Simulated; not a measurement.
The parent structure is MgS in the rock salt structure (space group Fm-3m, No. 225; a = 5.230 Å). Axes: x, y, z lie along the cube axes.

The values are results of PBE (plane waves to 420 eV, PAW, spin-orbit coupling left out), earlier PAW set, not measurements.

Base values:

* **Valence-band top at Γ**: 0.00, 0.00, 0.00 eV
* **Smallest direct gap**: 3.60 eV
* **Pressure**: 0.00 GPa

The change: a pure shear with ε_xy = ε_yx = 0.0292; the atoms relax in the strained cell.

**Question.** What happens to the valence-band top at Γ, energy relative to the base, smallest direct gap and pressure?

**Answer.** The valence-band top at Γ (three highest levels, from the VBM) goes from 0.00, 0.00, 0.00 eV to 0.00, -0.29, -0.52 eV; the energy goes up by 10 meV/atom; the smallest direct gap drops by 0.326 eV to 3.28 eV; the pressure (mean of the normal stresses, compression positive) goes from zero to 0.07 GPa.

No phonon test of stability was made.

The program is an electronic-structure code.
